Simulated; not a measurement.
Structure of amorphous Si20O32C6H16 (periodic cell): The frame is taken from the quench, at a set temperature of 300 K (mean kinetic temperature of the stretch 382 K), run with the CHGNet potential and a short-range wall. O atoms were pushed apart under 1.9 Å during the dynamics, to hinder bonds among them. The volume is set by the preparation, not predicted. It is a model cell: composition and starting density were chosen by hand, and all elements were melted together. Levels lie close to the Fermi energy in this frame, and no moments were tried. The stretch lasted under a few ps.

```yaml
crystal:
  lattice:
    - [10.23396, 0.00000, 0.00000]
    - [0.00000, 10.23396, 0.00000]
    - [0.00000, 0.00000, 10.23396]
  atoms:
    - { symbol: Si, position: [0.19450, 0.11126, 0.93806] }
    - { symbol: Si, position: [0.10652, 0.92666, 0.14091] }
    - { symbol: Si, position: [0.78855, 0.68088, 0.42260] }
    - { symbol: Si, position: [0.05554, 0.38034, 0.97735] }
    - { symbol: Si, position: [0.35071, 0.01180, 0.59536] }
    - { symbol: Si, position: [0.81929, 0.97659, 0.23489] }
    - { symbol: Si, position: [0.67170, 0.89593, 0.71565] }
    - { symbol: Si, position: [0.86047, 0.50847, 0.54899] }
    - { symbol: Si, position: [0.36450, 0.98842, 0.28856] }
    - { symbol: Si, position: [0.70454, 0.66958, 0.76104] }
    - { symbol: Si, position: [0.27205, 0.48541, 0.85026] }
    - { symbol: Si, position: [0.49532, 0.12210, 0.71533] }
    - { symbol: Si, position: [0.50231, 0.48388, 0.77892] }
    - { symbol: Si, position: [0.58856, 0.16604, 0.23533] }
    - { symbol: Si, position: [0.19100, 0.61419, 0.08063] }
    - { symbol: Si, position: [0.45558, 0.71703, 0.16159] }
    - { symbol: Si, position: [0.14889, 0.20546, 0.22361] }
    - { symbol: Si, position: [0.08274, 0.11524, 0.65556] }
    - { symbol: Si, position: [0.67697, 0.30599, 0.64168] }
    - { symbol: Si, position: [0.87741, 0.94639, 0.51092] }
    - { symbol: O, position: [0.39666, 0.84290, 0.23938] }
    - { symbol: O, position: [0.61152, 0.56856, 0.85448] }
    - { symbol: O, position: [0.51252, 0.76618, 0.01751] }
    - { symbol: O, position: [0.09228, 0.11774, 0.80926] }
    - { symbol: O, position: [0.35167, 0.53969, 0.72176] }
    - { symbol: O, position: [0.34723, 0.15037, 0.94632] }
    - { symbol: O, position: [0.09950, 0.48559, 0.09698] }
    - { symbol: O, position: [0.56966, 0.64762, 0.25825] }
    - { symbol: O, position: [0.39296, 0.97562, 0.44013] }
    - { symbol: O, position: [0.69007, 0.41426, 0.12295] }
    - { symbol: O, position: [0.74311, 0.96550, 0.59322] }
    - { symbol: O, position: [0.75426, 0.81043, 0.82964] }
    - { symbol: O, position: [0.11556, 0.23314, 0.03253] }
    - { symbol: O, position: [0.23363, 0.62076, 0.93140] }
    - { symbol: O, position: [0.89684, 0.37410, 0.96507] }
    - { symbol: O, position: [0.71284, 0.08123, 0.17776] }
    - { symbol: O, position: [0.33903, 0.59910, 0.16539] }
    - { symbol: O, position: [0.82510, 0.58510, 0.69615] }
    - { symbol: O, position: [0.58058, 0.00154, 0.78844] }
    - { symbol: O, position: [0.59299, 0.43982, 0.66138] }
    - { symbol: O, position: [0.80502, 0.35962, 0.54288] }
    - { symbol: O, position: [0.23141, 0.11726, 0.58490] }
    - { symbol: O, position: [0.00119, 0.98674, 0.61190] }
    - { symbol: O, position: [0.44044, 0.10229, 0.20794] }
    - { symbol: O, position: [0.61776, 0.75414, 0.64651] }
    - { symbol: O, position: [0.74135, 0.25081, 0.77305] }
    - { symbol: O, position: [0.90846, 0.79595, 0.45987] }
    - { symbol: O, position: [0.12870, 0.40993, 0.84392] }
    - { symbol: O, position: [0.95233, 0.96682, 0.13901] }
    - { symbol: O, position: [0.87855, 0.03694, 0.38075] }
    - { symbol: O, position: [0.17287, 0.96762, 0.99631] }
    - { symbol: O, position: [0.59672, 0.18087, 0.59403] }
    - { symbol: C, position: [0.42885, 0.36275, 0.88814] }
    - { symbol: C, position: [0.63247, 0.32096, 0.15980] }
    - { symbol: C, position: [0.42209, 0.22700, 0.85402] }
    - { symbol: C, position: [0.19117, 0.02842, 0.26783] }
    - { symbol: C, position: [0.21292, 0.67888, 0.42801] }
    - { symbol: C, position: [0.68976, 0.69625, 0.28281] }
    - { symbol: H, position: [0.83397, 0.39661, 0.03928] }
    - { symbol: H, position: [0.60037, 0.79800, 0.01245] }
    - { symbol: H, position: [0.45647, 0.36951, 0.98858] }
    - { symbol: H, position: [0.00928, 0.22404, 0.59947] }
    - { symbol: H, position: [0.13681, 0.60775, 0.40255] }
    - { symbol: H, position: [0.18656, 0.78346, 0.42078] }
    - { symbol: H, position: [0.02258, 0.24652, 0.27531] }
    - { symbol: H, position: [0.24847, 0.30750, 0.23055] }
    - { symbol: H, position: [0.23993, 0.66105, 0.52714] }
    - { symbol: H, position: [0.30964, 0.87780, 0.64279] }
    - { symbol: H, position: [0.74092, 0.75821, 0.19888] }
    - { symbol: H, position: [0.78117, 0.31328, 0.84024] }
    - { symbol: H, position: [0.11945, 0.75016, 0.11452] }
    - { symbol: H, position: [0.14056, 0.01601, 0.36669] }
    - { symbol: H, position: [0.29591, 0.65606, 0.36144] }
    - { symbol: H, position: [0.61143, 0.20739, 0.36744] }
```

Method: PBE, scalar-relativistic without spin-orbit coupling (plane waves to 420 eV, PAW). Sampling: the zone centre alone; Fermi-Dirac width 0.02 eV; no spin polarisation. One k-point is coarse where levels lie close to the Fermi energy, as here: forces can move by some tenths of an eV/Å on a denser mesh.

What static pressure (without the ions' kinetic part) does the frame have on this sampling and cutoff?

1.35 GPa

What forces act on the atoms?


```tsv
atom	Fx	Fy	Fz
Si1	-1.76	0.53	-1.34
Si2	-0.03	-0.52	0.19
Si3	0.16	0.38	0.84
Si4	-1.18	0.31	2.32
Si5	-0.34	-1.64	-1.58
Si6	0.82	-0.91	0.94
Si7	-0.17	-0.74	-0.04
Si8	1.32	1.33	0.49
Si9	-0.76	-0.48	0.00
Si10	0.20	-0.99	-0.55
Si11	0.73	0.04	-0.02
Si12	0.65	0.41	1.33
Si13	-1.58	-0.09	-0.06
Si14	-0.10	-0.28	-0.71
Si15	1.70	0.50	2.05
Si16	0.26	-0.77	0.52
Si17	0.16	-0.40	-0.14
Si18	0.21	0.37	-2.95
Si19	2.93	1.59	-1.37
Si20	1.67	-0.23	0.66
O21	0.22	-0.51	-1.13
O22	0.96	2.45	0.16
O23	-1.36	-0.72	1.03
O24	1.88	0.23	2.99
O25	1.31	-0.22	0.12
O26	0.02	-0.15	-0.95
O27	-0.81	-1.74	-0.52
O28	-0.88	0.09	-0.37
O29	0.63	0.82	2.10
O30	0.45	-0.26	0.04
O31	0.67	0.07	-0.02
O32	-0.04	-0.31	0.09
O33	0.50	-1.17	1.22
O34	0.59	-0.08	-1.51
O35	-0.16	0.18	0.59
O36	-0.55	0.31	-0.41
O37	-0.51	1.30	-1.58
O38	-0.43	-0.05	0.51
O39	-0.17	-0.02	-0.09
O40	-0.20	-1.19	-2.27
O41	-2.51	-1.38	0.73
O42	-1.89	0.21	0.48
O43	-1.01	-0.96	-0.99
O44	2.18	0.98	-0.05
O45	-0.05	-0.08	1.18
O46	1.06	1.01	2.47
O47	-1.31	-0.73	-0.29
O48	0.30	-0.12	-1.38
O49	-1.15	0.47	-0.11
O50	-0.42	0.30	-0.82
O51	0.01	0.07	0.65
O52	-1.73	0.11	0.36
C53	-0.96	0.42	-0.13
C54	-1.04	0.83	-0.36
C55	0.25	-1.05	-1.95
C56	-1.14	1.43	0.21
C57	0.50	-0.09	-1.03
C58	1.67	1.58	-2.19
H59	0.82	-0.21	-0.83
H60	0.65	0.23	-0.03
H61	0.37	0.45	1.45
H62	0.12	0.49	0.17
H63	-0.40	0.43	0.05
H64	-0.27	-0.59	-0.21
H65	-0.39	0.11	0.05
H66	0.36	0.13	0.11
H67	0.37	-0.23	0.90
H68	-0.06	0.42	0.18
H69	-0.89	-0.98	1.13
H70	-0.35	-1.16	-1.17
H71	0.20	0.08	0.42
H72	0.33	0.07	-1.22
H73	-0.47	0.31	0.84
H74	-0.12	-0.01	0.80
```
(forces in eV/Å)
